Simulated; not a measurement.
**HgTe: alloy series**

Start from HgTe in the zinc blende structure (space group F-43m, No. 216).

```yaml
crystal:
  lattice:
    - [0.00000, 3.32533, 3.32533]
    - [3.32533, 0.00000, 3.32533]
    - [3.32533, 3.32533, 0.00000]
  atoms:
    - { symbol: Te, position: [0.75000, 0.75000, 0.75000] }
    - { symbol: Hg, position: [0.00000, 0.00000, 0.00000] }
```

The other end (x = 1) is CdTe in the zinc blende structure (space group F-43m, No. 216): 36.23 Å³/atom, gap 0.59 eV.

Cd replaces a fraction x of Hg; each row is one arrangement (x, atoms in the cell, starting space group or random), fully relaxed.

All numbers come from PBE (plane waves to 420 eV, PAW, without spin-orbit coupling).

```
case                              density  band gap  shortest interatomic distance
-----------------------------  ----------  --------  -----------------------------
base                           7.41 g/cm³      zero                        2.880 Å
x(Cd) = 0.25, 8 atoms, Pmm2    6.94 g/cm³      zero                        2.868 Å
x(Cd) = 0.333, 6 atoms, I-4m2  6.78 g/cm³      zero                        2.868 Å
x(Cd) = 0.5, 8 atoms, P-4m2    6.46 g/cm³      zero                        2.867 Å
x(Cd) = 0.5, 8 atoms, I-42d    6.46 g/cm³      zero                        2.867 Å
x(Cd) = 0.75, 8 atoms, P-43m   5.98 g/cm³   0.18 eV                        2.866 Å
x(Cd) = 0.75, 8 atoms, P-4m2   5.98 g/cm³   0.18 eV                        2.865 Å
x(Cd) = 0.75, 8 atoms, I-42m   5.98 g/cm³   0.20 eV                        2.866 Å
```

Each cell is one ordered arrangement of few atoms, which overstates ordering effects compared with a random alloy. With Hg and Te present, leaving out spin-orbit coupling can change the band edges. Whether these cells are dynamically stable was not tested. The final runs are not spin-polarised. A zero or small gap of CdHg3Te4, HgTe, CdHg2Te3 and CdHgTe2 can be the functional's error rather than a property of the material.

The program is a quantum-chemistry and plane-wave code.
